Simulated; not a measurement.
Related cells compared by their work function (top / bottom face where they differ).

Cell A: a slab of W (bcc, Im-3m) cut along (110), 34 atoms, oblique cell of 6.37 × 5.51 Å (28.7 Å²), symmetry P1 within 0.02 Å, 17.9 Å thick under 16 Å of vacuum, in-plane vectors held at the crystal's; planes from bottom to top: W4 × 8 | O | H; added, foreign or displaced atoms, above the top plane: OH bound through O to 2 W at 2.14–2.16 Å; spin state with PBE: run without spin, k-point mesh 7×8×1.
```xyz
34
Lattice="6.3674 0.0000 0.0000 3.1837 4.5024 0.0000 0.0000 0.0000 34.0954" Properties=species:S:1:pos:R:3 pbc="T T T"
W      6.3204     2.2025     8.0731
W      3.1360     2.2023     8.0731
W      4.7277    -0.0484     8.0732
W      1.5441    -0.0491     8.0731
W     -0.0474    -0.0484    10.2443
W      3.1365    -0.0488    10.2443
W      1.5440     2.2025    10.2440
W      4.7278     2.2022    10.2444
W      6.3196     2.2031    12.5043
W      3.1361     2.2022    12.5039
W      4.7282    -0.0497    12.5039
W      1.5443    -0.0481    12.5038
W     -0.0478    -0.0489    14.7510
W      3.1357    -0.0485    14.7521
W      1.5449     2.2019    14.7527
W      4.7282     2.2023    14.7501
W      6.3189     2.2019    17.0066
W      3.1348     2.2030    17.0070
W      4.7289    -0.0479    17.0070
W      1.5452    -0.0509    17.0073
W     -0.0495    -0.0461    19.2573
W      3.1344    -0.0496    19.2522
W      1.5463     2.2031    19.2495
W      4.7289     2.1996    19.2576
W      6.3204     2.2236    21.5106
W      3.1302     2.1878    21.5154
W      4.7262    -0.0696    21.5186
W      1.5472    -0.0291    21.5145
W     -0.0817    -0.0678    23.6449
W      3.1133    -0.0770    23.7691
W      1.5444     2.2404    23.7649
W      4.7689     2.2300    23.6225
O      2.3240     1.0691    25.4011
H      2.9563     1.5954    25.9253
```

Cell B: a slab of W (bcc, Im-3m) cut along (110), 10 atoms, oblique cell of 3.18 × 2.76 Å (7.2 Å²), symmetry P1 within 0.02 Å, 17.8 Å thick under 16 Å of vacuum, in-plane vectors held at the crystal's; planes from bottom to top: W × 8 | O | H; added, foreign or displaced atoms, above the top plane: OH bound through O to 2 W at 2.17 Å; spin state with PBE: run without spin, k-point mesh 18×20×1.
```
W8HO
1.0
    3.18370     0.00000     0.00000
    1.59185     2.25122     0.00000
    0.00000     0.00000    34.09544
W O H
8 1 1
Cartesian
  1.42921  -0.17252   8.08189
 -0.16258  -0.17243  10.25254
  1.42938  -0.17239  12.51244
 -0.16244  -0.17251  14.76159
  1.42942  -0.17248  17.01778
 -0.16209  -0.17182  19.26878
  1.42831  -0.16913  21.51931
 -0.16038  -0.15854  23.73006
  2.20331   0.94891  25.40188
  2.83223   1.53850  25.87399
```

Computed with an electronic-structure code (plane waves, PAW), the program's default PAW set, cutoff 420 eV, 500 eV for r2SCAN. The structures are at rest with PBE, within the held lattices; other levels are single points on them. Neutral cells; Fermi-Dirac smearing of at most 0.10 eV in the solids, energies taken to zero width. The lattices are those relaxed with PBE, so at other levels the solids can be strained, which adds to the spread. Larger cells are relaxed from a start prepared with the learned potential CHGNet, on a coarser mesh till forces fall under 0.03 eV/Å, which some starts already meet. Cells are local rest points, mostly with their start's symmetry. Spin-orbit coupling is left out. The d electrons get no Hubbard U. Values are for these cell sizes. A dispersion term ran beside these levels; it doesn't touch the electrons. Vacuum level less Fermi level; the slabs are metallic.

Give the work function (top / bottom face where they differ) (eV) at the level r2SCAN, cell by cell.


```json
[
 {"system": "A", "r2SCAN": "4.17 / 4.86"},
 {"system": "B", "r2SCAN": "3.45 / 4.87"}
]
```

With r2SCAN the top face's value of A exceeds that of B by 0.72 eV.

How do the other levels compare?


| system | PBE |
|---|---|
| A | 4.13 / 4.79 |
| B | 3.36 / 4.80 |

With PBE the top face's value of A exceeds that of B by 0.77 eV.

The program is a first-principles code.
